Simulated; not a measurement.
Worked example: self-consistent single point of BaB2Rh2 (I4/mmm, 5 atoms in the cell) in the unnamed code.

Level of theory: PBEsol, PAW files made with PBE (plane waves; the unnamed code).

```
Ba(BRh)2
1.0
   -1.98441     1.98441     5.82040
    1.98441    -1.98441     5.82040
    1.98441     1.98441    -5.82040
Ba B Rh
1 2 2
Direct
  0.00000   0.00000   0.00000
  0.68320   0.68320   0.00000
  0.31680   0.31680   0.00000
  0.75000   0.25000   0.50000
  0.25000   0.75000   0.50000
```

Reference input (self-consistent single point, DFT, LDA (PW92), plane waves, PAW files made with PBE): kpoints.mp_grid.grid = 9 9 9; hamiltonian.xc = lda; hamiltonian.pseudopotentials = {kind: paw} (the program's default PAW files); scf.occupations.method = gaussian; scf.occupations.width = 0.0073 Ry. This run's input differs from it in these lines:

Unnamed-code input:
```diff
@@ -15,3 +15,3 @@
 hamiltonian:
-  xc: lda
+  xc: pbesol
   pseudopotentials: { paw: { folder: ./paw }, kind: paw }
```

Output (repeated stretches shortened):

```
SCF iter   1: F=—  HF=-18861.156932 eV  |F-HF|=—  |Δ(HF+E_count)|=         —  Δρ=2.56e-1  dr2=1.30e2  ethr=3.10e-3  ⟨swp⟩=9.7  Hψ=12210  notcnv=0
all-band conjugate gradients solve this SCF's bands
preconditioner: auto → Kerker (q_TF=auto, 2.466 Å⁻¹)
SCF iter   2: F=—  HF=-18848.934963 eV  |F-HF|=—  |Δ(HF+E_count)|=    1.22e1  Δρ=5.97e-2  dr2=7.01e0  ethr=3.10e-3  ⟨swp⟩=4.3  Hψ=6486  notcnv=0  defer=18
   [... lines left out ...]
SCF iter   7: F=—  HF=-18848.003239 eV  |F-HF|=—  |Δ(HF+E_count)|=   2.98e-4  Δρ=2.37e-4  dr2=2.21e-4  ethr=3.35e-6  ⟨swp⟩=1.9  Hψ=2447  notcnv=0  defer=34
SCF iter   8: F=—  HF=-18848.003194 eV  |F-HF|=—  |Δ(HF+E_count)|=   4.49e-5  Δρ=6.30e-5  dr2=7.50e-6  ethr=4.42e-7  ⟨swp⟩=2.0  Hψ=2896  notcnv=0  defer=34
SCF iter   9: F=—  HF=-18848.003223 eV  |F-HF|=—  |Δ(HF+E_count)|=   2.87e-5  Δρ=1.49e-5  dr2=1.05e-6  ethr=1.50e-8  ⟨swp⟩=2.3  Hψ=3387  notcnv=0  defer=36
SCF iter  10: F=-18848.003222 eV  HF=-18848.003222 eV  |F-HF|=4.78e-9  |Δ(HF+E_count)|=   2.05e-7  Δρ=2.32e-6  dr2=1.05e-8  ethr=2.00e-10  ⟨swp⟩=8.5  Hψ=12355  notcnv=0
SCF 1 converged in 10 iterations: F = -18848.003222 eV  dr2 = 1.05e-8
Free energy (F): -18848.003222 eV
Internal energy: -18847.998230 eV  (E = F + TS)
E sigma→0 (E₀):  -18848.000726 eV
Entropy (-TS):   -0.004993 eV (-0.999 meV/atom)
Fermi energy:    12.041040 eV
--- Forces (eV/Å), atoms counted from 1 ---
  atom   1  Ba     0.00000000     0.00000000     0.00000000
  atom   2  B     -0.00000000    -0.00000000     0.43723397
  atom   3  B      0.00000000     0.00000000    -0.43723397
  atom   4  Rh     0.00000000     0.00000000    -0.00000000
  atom   5  Rh    -0.00000000    -0.00000000     0.00000000
--- Stress (GPa, compression-positive) ---
       -9.110711       0.000000       0.000000
        0.000000      -9.110711      -0.000000
        0.000000      -0.000000      -6.099261
  P = ⅓ Tr σ = -8.1069 GPa (-81.069 kbar)
  The stress holds the Pulay correction. Without it, at fixed plane waves, as pw.x and ABINIT print it: P = -8.1767 GPa
```

The run converged in 10 iterations. Against the reference run the pressure goes from -10.96 to -8.11 GPa and the largest force goes from 0.619 to 0.437 eV/Å.

The starting cell comes from a database of computed structures (which also holds hypothetical and non-ambient phases and stackings), without a prior relaxation at this level. Its lattice was rescaled by a random factor within 2.5 % of one. Spin polarisation is off. With a pressure of about -8 GPa the cell is away from its equilibrium volume at this level. The unnamed code's pressure includes its estimate of the finite-basis (Pulay) stress.
